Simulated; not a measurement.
**TlBiS2: transverse stress against strain**

TlBiS2 (R-3m, 27.856 Å³/atom and stress up to 0.01 GPa in the relaxed cell, c along z) under a strain ε along c (axis z), the other axes held. PBE in a plane-wave DFT program (PAW, default set), 420 eV, 9×9×9 Γ-centred mesh, Fermi-Dirac smearing 0.05 eV; ions are relaxed, or left where forces stay under 0.02 eV/Å, within the symmetry of each cell. Stress is positive for a compressed cell.

Here s stands for strain and y for stress xx.

```
strain (%)  stress xx (GPa)
----------  ---------------
-1.20                  0.35
-0.60                  0.17
0.00                   0.00
0.60                  -0.16
1.20                  -0.31
3.00                      ?
```

Question: Using a straight line, estimate the missing y at s = 3.00 from the other rows, showing the fit.

Answer: Means: s 0, y 0.010. About the means, the sum of products is -0.99000 and the sum of squares of s is 3.6000; the slope is their ratio. Least squares gives y = 0.010 - 0.2750·s. Residuals (row less fit): 0.010, -0.005, -0.010, -0.005, 0.010; standard error 0.011 (degrees of freedom: 3). The slope gives the elastic constant C13 = 27.5 ± 0.6 GPa (± standard error of the fit, which holds the terms cut off). At the withheld row, y = 0.010 - 0.2750 × 3.0 = -0.815 GPa. The calculation gives -0.73 GPa, 0.085 GPa above the prediction (7.9 % of the range of y in the table). The row lies outside the fitted rows, so this is an extrapolation. From the scatter of the fitted rows alone, a prediction at this place has a standard error of 0.021 GPa, so the miss is 4.0 times that.

A polynomial of degree 2 through the 10 other runs of the series gives -0.73 there, so most of the miss is curvature that the fit leaves out. The start is a measured cell from the literature; how it stands against other phases or cation orders wasn't checked. Spin-orbit coupling is left out, which can shift these values for the heavy elements here. Rows are the converged runs of the series near zero and its far end, less any whose ions stayed unrelaxed beside relaxed ones; series whose fitted rows scatter by over a few per cent of the range, as at a crossing or softening among them, aren't shown in this form. Most that stay on the fit to the last digits aren't either.
